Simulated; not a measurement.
## ZnSe: uniaxial strain ε_zz = −3.00 %

The reference is ZnSe in the zinc blende structure (space group F-43m, No. 216; a = 5.7330 Å). Axes: x, y, z lie along the cube axes.

Now apply this change: the cell is compressed by 3.00 % along z with no lateral relaxation; the atoms relax in the strained cell.

Calculations: PBE, spin-orbit coupling left out. Settings: 10×10×10 k-points, 0.05 eV Fermi–Dirac smearing.

| quantity | base | changed | shift |
|---|---|---|---|
| shortest interatomic distance | 2.482 Å | 2.458 Å | -0.0246 Å |
| energy relative to the base (free energy F) | 0 meV/atom | +5.4 meV/atom | +5.4 meV/atom |
| pressure (mean of the normal stresses, compression positive) | 0.00 GPa | 1.83 GPa | +1.83 GPa |
| band gap | 1.15 eV | 1.20 eV | +0.05 eV |
| gap character | direct at Γ | direct at Γ | – |
| electron mass | 0.090 mₑ (at Γ) | 0.095 mₑ (at Γ) | – |
| hole mass | – | 0.098 mₑ along z, 0.59 mₑ across (at Γ) | – |
| valence-band top at Γ (three highest levels, from the VBM) | 0.00, 0.00, 0.00 eV | 0.00, -0.10, -0.10 eV | – |
| valley order (the lowest conduction-band minima on the path, energy above the VBM, named in the base's zone) | Γ 1.15 eV; L along ⟨111⟩ 2.49 eV | Γ 1.20 eV; L along [1-11] 2.46 eV | – |
| stress (xx, yy, zz, yz, xz, xy; compression positive) | – | (1.50, 1.50, 2.47, 0.00, 0.00, 0.00) GPa | – |

Effective masses come from finite differences of ±0.01 Å⁻¹. Whether these cells are dynamically stable was not tested. k-point labels follow each cell's own Brillouin zone.
